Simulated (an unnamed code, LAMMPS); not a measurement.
## Si well of 13 atomic layers along [001] in random Si0.8Ge0.2, Ge share that oscillates in the well

Cell 16.58 × 16.58 × 54.99 Å, Si617Ge103, 720 atoms. Prepared with LAMMPS with Tersoff's 1989 multicomponent potential (SiCGe.tersoff): minimisation. 

That structure was relaxed on with PBE, support functions at accuracy medium on the grid of 370 eV (unnamed code). Basis: localised support functions (accuracy medium) on a full density matrix. k-points: zone centre alone; occupations: Fermi-Dirac, 0.010 eV; spin polarisation not allowed. No spin-orbit coupling.

**Question.** What does DFT change in the classical structure?

**Answer.** The energy falls by 0.2 meV an atom over 2 steps; atoms move by 0.008 Å root mean square, 0.02 Å at most. This holds for atoms in a fixed cell, which is under a tension of 2.7 GPa with the classical potential and 0.6 GPa with PBE, so it doesn't show that the two agree on the lattice constants.
| quantity | classical minimum | after DFT steps |
|---|---|---|
| 4-fold atoms (%) | 100.0 | 100.0 |
| spread of bond angles (°) | 0.8 | 0.9 |
